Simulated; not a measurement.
Subject: the adsorption energy of H2O on slab B, per molecule. Reaction: cell B + H2O (gas) → cell A. Negative: the products are lower in energy.

Cell A: a slab of Si (diamond, Fd-3m) cut along (110), 67 atoms, rectangular cell of 10.84 × 7.67 Å (83.1 Å²), symmetry P1 within 0.02 Å, 14.8 Å thick under 16 Å of vacuum, in-plane vectors held at the crystal's; planes from bottom to top: H8 | Si8 × 6 | H8 | H | O | H; added, foreign or displaced atoms, above the top plane and below the bottom plane: 15 times H bound to 1 Si at 1.50 Å; H bound to 1 Si at 1.51 Å; H2O with no bond to the solid, its nearest Si 3.02 Å from one of its H atoms, with an H of the surface nearer still; against B it holds H2O more, on a cell with eight atoms a plane; spin state with PBE: run without spin, k-point mesh 2×3×1.
```yaml
crystal:
  lattice:
    - [10.84289, 0.00000, 0.00000]
    - [0.00000, 7.66708, 0.00000]
    - [0.00000, 0.00000, 31.07098]
  atoms:
    - { symbol: Si, position: [0.37729, 0.62830, 0.35898] }
    - { symbol: Si, position: [0.25228, 0.37826, 0.35910] }
    - { symbol: Si, position: [0.12667, 0.87827, 0.29746] }
    - { symbol: Si, position: [0.00277, 0.62823, 0.29750] }
    - { symbol: Si, position: [0.37714, 0.12824, 0.48218] }
    - { symbol: Si, position: [0.25229, 0.87833, 0.48220] }
    - { symbol: Si, position: [0.12715, 0.37827, 0.42071] }
    - { symbol: Si, position: [0.00238, 0.12829, 0.42066] }
    - { symbol: Si, position: [0.37592, 0.62891, 0.60465] }
    - { symbol: Si, position: [0.25337, 0.37741, 0.60584] }
    - { symbol: Si, position: [0.12694, 0.87837, 0.54376] }
    - { symbol: Si, position: [0.00235, 0.62797, 0.54392] }
    - { symbol: Si, position: [0.37730, 0.12823, 0.35903] }
    - { symbol: Si, position: [0.25221, 0.87827, 0.35902] }
    - { symbol: Si, position: [0.12676, 0.37827, 0.29753] }
    - { symbol: Si, position: [0.00276, 0.12831, 0.29748] }
    - { symbol: Si, position: [0.37701, 0.62825, 0.48207] }
    - { symbol: Si, position: [0.25233, 0.37817, 0.48230] }
    - { symbol: Si, position: [0.12710, 0.87823, 0.42064] }
    - { symbol: Si, position: [0.00233, 0.62821, 0.42068] }
    - { symbol: Si, position: [0.37760, 0.12768, 0.60571] }
    - { symbol: Si, position: [0.25237, 0.87909, 0.60531] }
    - { symbol: Si, position: [0.12788, 0.37827, 0.54410] }
    - { symbol: Si, position: [0.00221, 0.12865, 0.54392] }
    - { symbol: Si, position: [0.87726, 0.62824, 0.35907] }
    - { symbol: Si, position: [0.75221, 0.37826, 0.35905] }
    - { symbol: Si, position: [0.62676, 0.87828, 0.29747] }
    - { symbol: Si, position: [0.50281, 0.62827, 0.29742] }
    - { symbol: Si, position: [0.87728, 0.12845, 0.48225] }
    - { symbol: Si, position: [0.75261, 0.87829, 0.48225] }
    - { symbol: Si, position: [0.62712, 0.37825, 0.42066] }
    - { symbol: Si, position: [0.50239, 0.12821, 0.42064] }
    - { symbol: Si, position: [0.87661, 0.62818, 0.60543] }
    - { symbol: Si, position: [0.75255, 0.37827, 0.60551] }
    - { symbol: Si, position: [0.62738, 0.87857, 0.54382] }
    - { symbol: Si, position: [0.50273, 0.62823, 0.54349] }
    - { symbol: Si, position: [0.87727, 0.12829, 0.35906] }
    - { symbol: Si, position: [0.75225, 0.87827, 0.35905] }
    - { symbol: Si, position: [0.62674, 0.37825, 0.29747] }
    - { symbol: Si, position: [0.50278, 0.12826, 0.29746] }
    - { symbol: Si, position: [0.87725, 0.62808, 0.48228] }
    - { symbol: Si, position: [0.75232, 0.37822, 0.48223] }
    - { symbol: Si, position: [0.62727, 0.87829, 0.42069] }
    - { symbol: Si, position: [0.50242, 0.62833, 0.42058] }
    - { symbol: Si, position: [0.87657, 0.12831, 0.60548] }
    - { symbol: Si, position: [0.75269, 0.87822, 0.60544] }
    - { symbol: Si, position: [0.62727, 0.37778, 0.54387] }
    - { symbol: Si, position: [0.50185, 0.12810, 0.54384] }
    - { symbol: H, position: [0.20814, 0.87825, 0.25830] }
    - { symbol: H, position: [0.92124, 0.62808, 0.25835] }
    - { symbol: H, position: [0.45950, 0.63354, 0.64354] }
    - { symbol: H, position: [0.17179, 0.37944, 0.64490] }
    - { symbol: H, position: [0.20832, 0.37829, 0.25839] }
    - { symbol: H, position: [0.92126, 0.12846, 0.25834] }
    - { symbol: H, position: [0.45954, 0.12566, 0.64460] }
    - { symbol: H, position: [0.17129, 0.87703, 0.64454] }
    - { symbol: H, position: [0.70832, 0.87834, 0.25834] }
    - { symbol: H, position: [0.42139, 0.62830, 0.25825] }
    - { symbol: H, position: [0.95802, 0.62823, 0.64460] }
    - { symbol: H, position: [0.67125, 0.37808, 0.64471] }
    - { symbol: H, position: [0.70830, 0.37819, 0.25833] }
    - { symbol: H, position: [0.42130, 0.12823, 0.25830] }
    - { symbol: H, position: [0.95813, 0.12826, 0.64461] }
    - { symbol: H, position: [0.67111, 0.87808, 0.64457] }
    - { symbol: O, position: [0.45301, 0.37786, 0.71013] }
    - { symbol: H, position: [0.43550, 0.44689, 0.73555] }
    - { symbol: H, position: [0.46383, 0.46437, 0.68751] }
```

Cell B: a slab of Si (diamond, Fd-3m) cut along (110), 64 atoms, rectangular cell of 10.84 × 7.67 Å (83.1 Å²), symmetry Pmna within 0.02 Å, 12.0 Å thick under 16 Å of vacuum, in-plane vectors held at the crystal's; planes from bottom to top: H8 | Si8 × 6 | H8; added, foreign or displaced atoms, above the top plane and below the bottom plane: 16 times H bound to 1 Si at 1.50 Å; spin state with PBE: run without spin, k-point mesh 2×3×1.
```xyz
64
Lattice="10.8429 0.0000 0.0000 0.0000 7.6671 0.0000 0.0000 0.0000 27.9801" Properties=species:S:1:pos:R:3 pbc="T T T"
Si     4.0664     4.7919    11.1195
Si     2.7104     2.8752    11.1195
Si     1.3496     6.7087     9.2064
Si     0.0058     4.7919     9.2064
Si     4.0648     0.9584    14.9463
Si     2.7120     6.7087    14.9463
Si     1.3541     2.8752    13.0338
Si     0.0013     0.9584    13.0338
Si     4.0603     4.7919    18.7737
Si     2.7165     2.8752    18.7737
Si     1.3557     6.7087    16.8607
Si    -0.0003     4.7919    16.8607
Si     4.0664     0.9584    11.1195
Si     2.7104     6.7087    11.1195
Si     1.3496     2.8752     9.2064
Si     0.0058     0.9584     9.2064
Si     4.0648     4.7919    14.9463
Si     2.7120     2.8752    14.9463
Si     1.3541     6.7087    13.0338
Si     0.0013     4.7919    13.0338
Si     4.0603     0.9584    18.7737
Si     2.7165     6.7087    18.7737
Si     1.3557     2.8752    16.8607
Si    -0.0003     0.9584    16.8607
Si     9.4878     4.7919    11.1195
Si     8.1318     2.8752    11.1195
Si     6.7710     6.7087     9.2064
Si     5.4272     4.7919     9.2064
Si     9.4863     0.9584    14.9463
Si     8.1334     6.7087    14.9463
Si     6.7755     2.8752    13.0338
Si     5.4227     0.9584    13.0338
Si     9.4817     4.7919    18.7737
Si     8.1379     2.8752    18.7737
Si     6.7771     6.7087    16.8607
Si     5.4211     4.7919    16.8607
Si     9.4878     0.9584    11.1195
Si     8.1318     6.7087    11.1195
Si     6.7710     2.8752     9.2064
Si     5.4272     0.9584     9.2064
Si     9.4863     4.7919    14.9463
Si     8.1334     2.8752    14.9463
Si     6.7755     6.7087    13.0338
Si     5.4227     4.7919    13.0338
Si     9.4817     0.9584    18.7737
Si     8.1379     6.7087    18.7737
Si     6.7771     2.8752    16.8607
Si     5.4211     0.9584    16.8607
H      2.2324     6.7087     7.9891
H      9.9659     4.7919     7.9891
H      4.9431     4.7919    19.9910
H      1.8337     2.8752    19.9910
H      2.2324     2.8752     7.9891
H      9.9659     0.9584     7.9891
H      4.9431     0.9584    19.9910
H      1.8337     6.7087    19.9910
H      7.6538     6.7087     7.9891
H      4.5444     4.7919     7.9891
H     10.3645     4.7919    19.9910
H      7.2552     2.8752    19.9910
H      7.6538     2.8752     7.9891
H      4.5444     0.9584     7.9891
H     10.3645     0.9584    19.9910
H      7.2552     6.7087    19.9910
```

Reference: an isolated H2O molecule (singlet) in a box of 11 × 13 × 13 Å.

Plane-wave PAW calculations with the program, its default PAW set, cutoff 420 eV, 500 eV for r2SCAN. The structures are at rest with PBE+D3(BJ), within the held lattices; other levels are single points on them. HSE06 runs on coarser k-point meshes, mended by the PBE difference between the two meshes. Neutral cells; Fermi-Dirac smearing of at most 0.05 eV in the solids, energies taken to zero width. The lattices are those relaxed with PBE+D3(BJ), so at other levels the solids can be strained, which adds to the spread. Larger cells are relaxed from a start prepared with the learned potential CHGNet, on a coarser mesh till forces fall under 0.03 eV/Å, which some starts already meet. A dispersion term (D3(BJ), or D4 for r2SCAN) was computed beside these levels and is taken off wherever the name lacks it. The PAW files were made for PBE and serve at the other functionals too. Space groups of crystals are read within 0.01 Å. No zero-point or thermal terms. The structures are the rest points that the relaxations reached, not proven lowest. Values are for these cell sizes. The added species isn't bonded to the surface, so the value hangs on the treatment of dispersion. Cell B has symmetry Pmna within 0.02 Å and got no random move, so less symmetric positions, which may lie lower, weren't tried.

Q: What is the computed value (HSE06)?

A: -0.03 eV, for cell B + H2O (gas) → cell A.

Q: How does the value move with the functional?

A: 
```
Level       value (eV)  less HSE06
----------  ----------  ----------
PBE              -0.05       -0.02
PBE+D3(BJ)       -0.14       -0.11
r2SCAN           -0.07       -0.04
r2SCAN+D4        -0.11       -0.08
```

The levels shown span 0.11 eV, from PBE+D3(BJ) (-0.14) to HSE06 (-0.03).
